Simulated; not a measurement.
Consider PbTiO₃ (space group P4mm, No. 99; a = 3.860 Å, c = 4.260 Å).

Levels (PAW): PBEsol (420 eV, spin-orbit coupling left out); r2SCAN (500 eV, no SOC).

Its gap is 1.70 eV with PBEsol and 2.05 eV with r2SCAN.

One thing is altered: a negative pressure, −1 GPa.

With PBEsol the gap becomes 1.77 eV.

### Question
If the r2SCAN correction stayed the same, what would the r2SCAN gap be, and what does the r2SCAN run give?

### Answer
A rigid correction of +0.35 eV gives 2.12 eV. The r2SCAN run gives 2.13 eV, so the two effects roughly add.

Single points use the geometry relaxed with PBEsol. With Pb present, leaving out spin-orbit coupling can change the band edges. Load acts through the strain it causes; cell and atoms are relaxed under it. No phonon test of stability was made. All final runs are without spin polarisation.
